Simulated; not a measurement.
## BeS, response to strain

Take BeS in the zinc blende structure (space group F-43m, No. 216) as the base.

```yaml
crystal:
  lattice:
    - [0.00000, 2.43784, 2.43784]
    - [2.43784, 0.00000, 2.43784]
    - [2.43784, 2.43784, 0.00000]
  atoms:
    - { symbol: S, position: [0.75000, 0.75000, 0.75000] }
    - { symbol: Be, position: [0.00000, 0.00000, 0.00000] }
```

Cartesian axes are those of the cell as printed.

Strains are applied to the cell and any free atomic positions relax; under biaxial strain the out-of-plane vector relaxes too.

Method: DFT with PBE, PAW potentials and a 420 eV plane-wave cutoff, no spin-orbit coupling, earlier PAW set.

Notes on the quantities. energy relative to the base: free energy F.

| variant | smallest direct gap | gap character | energy relative to the base |
|---|---|---|---|
| base | 5.61 eV | indirect, Γ → X | 0 meV/atom |
| biaxial strain +1.23 %, plane normal [110], relaxed out of plane | ___ | indirect, Γ → T | ___ |
| isotropic strain −5.34 % | 5.54 eV | indirect, Γ → X | +126 meV/atom |
| uniaxial strain ε_zz = −3.61 % | 5.50 eV | indirect, Γ → M | +9.5 meV/atom |
| tensor shear ε_yz = −1.84 % | 5.24 eV | indirect, Γ → X | +5.0 meV/atom |

### Question
Complete the table.

### Answer

- biaxial strain +1.23 %, plane normal [110], relaxed out of plane, smallest direct gap: 5.40 eV
- biaxial strain +1.23 %, plane normal [110], relaxed out of plane, energy relative to the base: +2.9 meV/atom

A biaxial case was relaxed in a doubled cell and then solved in the primitive one. No phonon test of stability was made. Labels are those of the standard path for the cell's own space group.
